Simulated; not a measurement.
A calculation on Nb2O5 (C2/c, No. 15, 14 atoms in the cell; start mp-604) returned equilibrium volume per atom 11.64 Å³/atom, formation enthalpy -2.977 eV/atom.

Question: Which level of theory produced these numbers?
A. r²SCAN+rVV10
B. r²SCAN
C. LDA
D. r²SCAN-D4

Answer: C, LDA

The others give: r²SCAN 12.07 Å³/atom, -2.889 eV/atom; r²SCAN+rVV10 11.90 Å³/atom, -2.932 eV/atom; r²SCAN-D4 11.96 Å³/atom, -2.935 eV/atom.

Unless a cell is named, each level is at its own relaxed cell (LDA 11.64, r²SCAN 12.07, r²SCAN-D4 11.96, r²SCAN+rVV10 11.90 Å³/atom).

Caveats: the relaxation could not lower the start's symmetry, so the cell can be a saddle point above a distorted one (r²SCAN, r²SCAN+rVV10, r²SCAN-D4, LDA). The program's density-functional and Hartree–Fock values are scalar-relativistic unless marked +SOC, with PAW data made under PBE.

A start named mp-… is a Materials Project structure, which need not be a measured phase.
